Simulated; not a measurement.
Consider B in the bcc (W type) structure (space group Im-3m, No. 229; a hypothetical phase, not in the database extracts checked; relaxed with 0.1 eV smearing).

```
CELL_PARAMETERS angstrom
     -1.15376     1.15376     1.15376
      1.15376    -1.15376     1.15376
      1.15376     1.15376    -1.15376
ATOMIC_POSITIONS crystal
  B  0.00000 0.00000 0.00000
```

Cartesian axes are those of the cell as printed.

Computed with PBE (PAW, no spin-orbit coupling).

For the base:

The pressure is 0.0 GPa.

Now apply this change: strain tensor (xx, yy, zz, yz, xz, xy) = (+0.93, −0.25, +0.28, +0.66, +0.50, −0.08) %, atoms relaxed at fixed cell.

### Question
Predict the new pressure.

### Answer
The pressure (mean of the normal stresses, compression positive) goes from zero to -1.9 GPa.

### Question
How does this affect the energy relative to the base?

### Answer
The energy drops by 1.2 meV/atom.

No phonon test of stability was made. Under strain tensor (xx, yy, zz, yz, xz, xy) = (+0.93, −0.25, +0.28, +0.66, +0.50, −0.08) % the cell ends below the base's energy. With one atom per cell there is no internal relaxation, so the cell itself is elastically unstable, and the base is not a stable minimum at this level.
